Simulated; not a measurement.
The reference is LiTaO3 (space group R3c, No. 161; a = 5.136 Å, c = 13.795 Å (hexagonal axes)).

Calculations: r2SCAN (PAW; 500 eV plane waves; no spin-orbit coupling), earlier PAW set.

Before the change:

```
Quantity           Result
---------------  --------
Volume per atom  10.50 Å³
```

One thing is altered: a hydrostatic pressure of 1.5 GPa.

Question: What does the calculation give for the volume per atom after the change?

Answer: The volume per atom shrinks by 0.11 Å³, from 10.50 Å³ to 10.39 Å³.

Load acts through the strain it causes; cell and atoms are relaxed under it. Whether these cells are dynamically stable was not tested.
